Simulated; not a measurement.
A structure of (SiC)4/(GaN)4 wurtzite (10-10) superlattice on SiC +3.0% (SiC held in this type, which need not be the stable form) off equilibrium:

```
CELL_PARAMETERS angstrom
      3.18469     0.00000     0.00000
      0.00000     5.22645     0.00000
      0.00000     0.00000    21.70568
ATOMIC_POSITIONS crystal
  Si 0.00000 0.00000 0.00000
  C  0.00000 0.37600 0.00000
  Si 0.50000 0.50000 0.04026
  C  0.50000 0.87600 0.04026
  Si 0.50000 0.00000 0.12077
  C  0.50000 0.37600 0.12077
  Si 0.00000 0.50000 0.16103
  C  0.00000 0.87600 0.16103
  Si 0.00000 0.00000 0.24154
  C  0.00000 0.37600 0.24154
  Si 0.50000 0.50000 0.28180
  C  0.50000 0.87600 0.28180
  Si 0.50000 0.00000 0.36232
  C  0.50000 0.37600 0.36232
  Si 0.00000 0.50000 0.40257
  C  0.00000 0.87600 0.40257
  Ga 0.00000 0.00000 0.48591
  N  0.00000 0.37600 0.48591
  Ga 0.50000 0.50000 0.52898
  N  0.50000 0.87600 0.52898
  Ga 0.50000 0.00000 0.61514
  N  0.50000 0.37600 0.61514
  Ga 0.00000 0.50000 0.65821
  N  0.00000 0.87600 0.65821
  Ga 0.00000 0.00000 0.74436
  N  0.00000 0.37600 0.74436
  Ga 0.50000 0.50000 0.78744
  N  0.50000 0.87600 0.78744
  Ga 0.50000 0.00000 0.87359
  N  0.50000 0.37600 0.87359
  Ga 0.00000 0.50000 0.91667
  N  0.00000 0.87600 0.91667
```

The numbers are results of PBE (plane waves to 420 eV, PAW), not measurements. No spin–orbit coupling. Its k-point mesh 8×5×1, Fermi–Dirac width 0.01 eV.

Question: What forces act on the atoms (eV/Å, in the order given), and what is the pressure?

Answer: 
```json
[
 {"atom": "Si1", "Fx": "0.000", "Fy": "0.391", "Fz": "-0.894"},
 {"atom": "C2", "Fx": "0.000", "Fy": "-0.893", "Fz": "1.485"},
 {"atom": "Si3", "Fx": "0.000", "Fy": "-0.279", "Fz": "-0.746"},
 {"atom": "C4", "Fx": "0.000", "Fy": "-0.424", "Fz": "-1.148"},
 {"atom": "Si5", "Fx": "0.000", "Fy": "0.385", "Fz": "0.469"},
 {"atom": "C6", "Fx": "0.000", "Fy": "-0.143", "Fz": "0.641"},
 {"atom": "Si7", "Fx": "0.000", "Fy": "0.123", "Fz": "-0.426"},
 {"atom": "C8", "Fx": "0.000", "Fy": "-0.202", "Fz": "-0.608"},
 {"atom": "Si9", "Fx": "0.000", "Fy": "0.123", "Fz": "0.426"},
 {"atom": "C10", "Fx": "0.000", "Fy": "-0.202", "Fz": "0.608"},
 {"atom": "Si11", "Fx": "0.000", "Fy": "0.385", "Fz": "-0.469"},
 {"atom": "C12", "Fx": "0.000", "Fy": "-0.143", "Fz": "-0.641"},
 {"atom": "Si13", "Fx": "0.000", "Fy": "-0.279", "Fz": "0.746"},
 {"atom": "C14", "Fx": "0.000", "Fy": "-0.424", "Fz": "1.148"},
 {"atom": "Si15", "Fx": "0.000", "Fy": "0.391", "Fz": "0.894"},
 {"atom": "C16", "Fx": "0.000", "Fy": "-0.893", "Fz": "-1.485"},
 {"atom": "Ga17", "Fx": "0.000", "Fy": "-0.255", "Fz": "0.701"},
 {"atom": "N18", "Fx": "0.000", "Fy": "0.861", "Fz": "-1.527"},
 {"atom": "Ga19", "Fx": "0.000", "Fy": "0.358", "Fz": "0.406"},
 {"atom": "N20", "Fx": "0.000", "Fy": "0.175", "Fz": "0.779"},
 {"atom": "Ga21", "Fx": "0.000", "Fy": "-0.197", "Fz": "-0.220"},
 {"atom": "N22", "Fx": "0.000", "Fy": "0.041", "Fz": "-0.330"},
 {"atom": "Ga23", "Fx": "0.000", "Fy": "0.004", "Fz": "0.179"},
 {"atom": "N24", "Fx": "0.000", "Fy": "0.053", "Fz": "0.266"},
 {"atom": "Ga25", "Fx": "0.000", "Fy": "0.004", "Fz": "-0.179"},
 {"atom": "N26", "Fx": "0.000", "Fy": "0.053", "Fz": "-0.266"},
 {"atom": "Ga27", "Fx": "0.000", "Fy": "-0.197", "Fz": "0.220"},
 {"atom": "N28", "Fx": "0.000", "Fy": "0.041", "Fz": "0.330"},
 {"atom": "Ga29", "Fx": "0.000", "Fy": "0.358", "Fz": "-0.406"},
 {"atom": "N30", "Fx": "0.000", "Fy": "0.175", "Fz": "-0.779"},
 {"atom": "Ga31", "Fx": "0.000", "Fy": "-0.255", "Fz": "-0.701"},
 {"atom": "N32", "Fx": "0.000", "Fy": "0.861", "Fz": "1.527"}
]
```

Pressure: -2.90 GPa.
